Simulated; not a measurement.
Starting structure for H2S on the (110) surface of silicon (H on every dangling bond; a constructed slab, bottom: 2 Si), one in a cell of 42 Å², started at the site 'hollow H-H-H'.

```yaml
crystal:
  lattice:
    - [7.73575, 0.00000, 0.00000]
    - [0.00000, 5.47000, 0.00000]
    - [0.00000, 0.00000, 31.50000]
  atoms:
    - { symbol: Si, position: [0.25441, 0.49780, 0.34731] }
    - { symbol: Si, position: [0.75441, 0.49780, 0.34731] }
    - { symbol: Si, position: [0.00440, 0.25284, 0.34730] }
    - { symbol: Si, position: [0.50440, 0.25284, 0.34730] }
    - { symbol: Si, position: [0.00478, 0.00013, 0.40804] }
    - { symbol: Si, position: [0.50478, 0.00013, 0.40804] }
    - { symbol: Si, position: [0.25478, 0.75047, 0.40805] }
    - { symbol: Si, position: [0.75478, 0.75047, 0.40805] }
    - { symbol: Si, position: [0.25501, 0.50022, 0.46934] }
    - { symbol: Si, position: [0.75501, 0.50022, 0.46934] }
    - { symbol: Si, position: [0.00501, 0.25039, 0.46933] }
    - { symbol: Si, position: [0.50501, 0.25039, 0.46933] }
    - { symbol: Si, position: [0.00501, 0.00022, 0.53066] }
    - { symbol: Si, position: [0.50501, 0.00022, 0.53066] }
    - { symbol: Si, position: [0.25501, 0.75039, 0.53067] }
    - { symbol: Si, position: [0.75501, 0.75039, 0.53067] }
    - { symbol: Si, position: [0.25478, 0.50013, 0.59196] }
    - { symbol: Si, position: [0.75478, 0.50013, 0.59196] }
    - { symbol: Si, position: [0.00478, 0.25047, 0.59195] }
    - { symbol: Si, position: [0.50478, 0.25047, 0.59195] }
    - { symbol: Si, position: [0.00441, 0.99780, 0.65268] }
    - { symbol: Si, position: [0.50441, 0.99780, 0.65268] }
    - { symbol: Si, position: [0.25440, 0.75284, 0.65270] }
    - { symbol: Si, position: [0.75440, 0.75284, 0.65270] }
    - { symbol: H, position: [0.25457, 0.65600, 0.30831] }
    - { symbol: H, position: [0.75457, 0.65600, 0.30831] }
    - { symbol: H, position: [0.00453, 0.09475, 0.30829] }
    - { symbol: H, position: [0.50453, 0.09475, 0.30829] }
    - { symbol: H, position: [0.00457, 0.15600, 0.69169] }
    - { symbol: H, position: [0.50457, 0.15600, 0.69169] }
    - { symbol: H, position: [0.25453, 0.59476, 0.69171] }
    - { symbol: H, position: [0.75453, 0.59476, 0.69171] }
    - { symbol: S, position: [0.00453, 0.51782, 0.73615] }
    - { symbol: H, position: [0.12475, 0.69516, 0.73933] }
    - { symbol: H, position: [0.12475, 0.34049, 0.73933] }
```

Calculation: PBE with D3(BJ) dispersion (plane waves to 420 eV, PAW).

Slab: 35 atoms, 12.1 Å thick at the start with caps and adatoms under the adsorbate (thin: gaps and levels are the slab's own); k 3x4x1, smearing 0.01 eV, dipole-corrected; 16 atoms held, the rest relaxed; no symmetry held; no spin, no spin-orbit, no U. Held atoms (counted from 1): 1, 2, 3, 4, 5, 6, 7, 8, 9, 10, 11, 12, 25, 26, 27, 28.

Task: Which atoms move most when this structure relaxes, how far, and what energy is gained?

Result: the energy falls by 0.51 eV. At the end no host atom lies within bonding distance. In D3-corrected PBE it is, or lies within 0.03 eV of, the lowest of the starts that converged. Moves over a fifth of the largest (Å, atoms counted from 1):

| atom | Δx | Δy | Δz |
|---|---|---|---|
| H35 | 0.32 | 0.68 | 0.86 |
| S33 | -0.06 | 0.01 | 1.07 |
| H34 | -0.85 | 0.11 | 0.15 |

Path of the relaxation:

```
step  E − E_final (eV)  largest force component (eV/Å)
----  ----------------  ------------------------------
1                0.514                           0.802
4                0.074                           0.196
7                0.017                           0.046
12               0.013                           0.077
15               0.007                           0.252
18               0.002                           0.010
23               0.001                           0.039
26               0.000                           0.003
```
